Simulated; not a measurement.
# Response to strain in Pt

Base system: Pt in the fcc (Cu type) structure (space group Fm-3m, No. 225; a = 3.972 Å; relaxed with 0.1 eV smearing). Axes: x, y, z lie along the cube axes.

Strains are applied to the cell and any free atomic positions relax; under biaxial strain the out-of-plane vector relaxes too; under stress the whole cell relaxes.

Method: PBE (PAW; 420 eV plane waves; no spin-orbit coupling), earlier PAW set.

Candidates:
(a) biaxial strain −2.39 %, plane normal [111], relaxed out of plane
(b) uniaxial stress, 3 GPa compression along z
(c) biaxial strain −2.23 %, plane normal [001], relaxed out of plane
(d) uniaxial strain ε_xx = +0.29 %

Notes on the quantities. energy relative to the base: free energy F.

**Question.** Order them by energy relative to the base, highest first.

**Answer.** (a) biaxial strain −2.39 %, plane normal [111], relaxed out of plane (+20 meV/atom), (c) biaxial strain −2.23 %, plane normal [001], relaxed out of plane (+12 meV/atom), (b) uniaxial stress, 3 GPa compression along z (+4.1 meV/atom), (d) uniaxial strain ε_xx = +0.29 % (+0.1 meV/atom)

Stability under load was not tested beyond the relaxation. All final runs are without spin polarisation.
